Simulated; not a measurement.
Take InN in the zinc blende structure (space group F-43m, No. 216; a = 4.987 Å) as the base.

All numbers come from PBEsol, without spin-orbit coupling.

Before the change:

The band gap is zero and the lattice parameter a comes out as 4.987 Å.

Perturbation: Ga takes the place of In on all its sites; the structure is relaxed again.

Tabulated Pauling electronegativity and covalent radius: In 1.78, 1.42 Å; Ga 1.81, 1.22 Å.

Question: How does this affect the band gap, lattice parameter a and electron mass?

Answer: The band gap becomes 1.70 eV (base: zero); the lattice parameter a drops by 0.489 Å (4.987 Å → 4.498 Å); the electron mass is 0.15 mₑ (at Γ).

Masses are band curvatures over ±0.01 Å⁻¹ around the edge. Whether these cells are dynamically stable was not tested. All final runs are without spin polarisation. This is not the structure that GaN has at room temperature and ambient pressure. This is not the structure that InN has at room temperature and ambient pressure. A zero or small gap of InN can be the functional's error rather than a property of the material.
